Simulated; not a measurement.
Consider NaNbO3 in the cubic perovskite structure (space group Pm-3m, No. 221; a model cell).

```xyz
5
Lattice="3.9443 0.0000 0.0000 0.0000 3.9443 0.0000 0.0000 0.0000 3.9443" Properties=species:S:1:pos:R:3 pbc="T T T"
Na     0.0000     0.0000     0.0000
Nb     1.9721     1.9721     1.9721
O      0.0000     1.9721     1.9721
O      1.9721     1.9721     0.0000
O      1.9721     0.0000     1.9721
```

The values are results of PBEsol (PAW; 420 eV plane waves; no spin-orbit coupling), not measurements.

One change was made to it. Results:

| quantity | base | after |
|---|---|---|
| volume per atom | 12.27 Å³ | 12.42 Å³ |
| band gap | 1.64 eV | zero |

Problem. Which change produced these results?
A. O → S
B. Na → Mg
C. Na → H

Solution. B, Na → Mg. For comparison, the volume per atom in the other runs: O → S gives 21.97 Å³; Na → H gives 11.98 Å³.

No phonon test of stability was made. As relaxed here, MgNbO3, NaNbS3 and NbHO3 are hypothetical phases, not in the database extracts checked. No Hubbard U is applied, and correlation can decide whether such a compound is a metal. The final runs are not spin-polarised. An odd electron count without spin: MgNbO3. Many cubic perovskites are stable only at high temperature; tilts and polar distortions were not tested. NaNbS3 has a high density of states at the Fermi level and may be magnetic at this level.
